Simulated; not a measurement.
Worked sum: formation energy of BeS (wurtzite, P6₃mc) from the elements

We look at the formation energy of BeS (wurtzite, P6₃mc) from the elements. Reaction: S (Fddd) + Be (hcp) → BeS (wurtzite). The sign is products less reactants. The value is per atom of the solid.

BeS (wurtzite, P6₃mc), 4 atoms in the cell, strained: lattice held at the given values; this is a structure built by hand that this text hasn't matched to a measured one. Conventional cell: a = b = 3.3911 Å, c = 5.5538 Å, α = β = 90.00°, γ = 120.00°.

Setting: static, neutral cells (PAW) whose structures rest at the PBE+D3(BJ) level. The program runs with its default PAW set. Larger cells are relaxed from a start prepared with the learned potential CHGNet, on a coarser mesh till forces fall under 0.03 eV/Å, which some starts already meet. Space groups of crystals are read within 0.01 Å.

Total energies of the cells in eV, at zero smearing width. They compare only within one column; the weights balance every element.

```tsv
cell	atoms	weight	PBE+D3(BJ)
BeS (wurtzite)	4	+16	-1995.10704
S (Fddd)	32	−1	-28872.18943
Be (hcp)	2	−16	-186.26240
```

PBE+D3(BJ): 16 × (-1995.10704) − (-28872.18943) − 16 × (-186.26240) = -69.325 eV; dividing by 64 atoms gives -1.08 eV/atom.

What follows from the PBE+D3(BJ) value: A formula unit of BeS has 2 atoms, so it forms with -1.0832 × 2 = -2.166 eV, or -209.0 kJ/mol at 96.485 kJ/mol per eV.
